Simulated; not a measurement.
**Pressure series in HgTe**

Base system: HgTe in the zinc blende structure (space group F-43m, No. 216; a = 6.573 Å).

Cell and atoms are relaxed at each pressure.

Calculations: r2SCAN, PAW, 500 eV (no SOC), earlier PAW set.

Computed cases, in order: pressure −2 GPa; pressure −1 GPa; 0 GPa (base); pressure 0.9 GPa; pressure 2.1 GPa; pressure 4.5 GPa; pressure 9 GPa; pressure 22.5 GPa; pressure 30 GPa.

Between which two neighbouring cases does the band gap open or close?

Between pressure 9 GPa (zero) and pressure 22.5 GPa (0.23 eV). The whole series: pressure −2 GPa: zero; pressure −1 GPa: zero; 0 GPa (base): zero; pressure 0.9 GPa: zero; pressure 2.1 GPa: zero; pressure 4.5 GPa: zero; pressure 9 GPa: zero; pressure 22.5 GPa: 0.23 eV; pressure 30 GPa: 0.37 eV.

Spin-orbit coupling, missing from the scalar runs, can matter with Hg and Te. Load acts through the strain it causes; cell and atoms are relaxed under it. No phonon test of stability was made. Tetrahedral semiconductors of this kind turn to denser phases somewhere between about 1 and 50 GPa; those were not computed. HgTe leaves zinc blende well below 9 GPa, so the gap found here opens only in a hypothetical compressed zinc blende cell. The final runs are not spin-polarised. The zero gap at ambient pressure is real: zinc blende HgTe is a semimetal with inverted bands at Γ. The pressure at which the gap opens depends on the functional and on spin-orbit coupling.
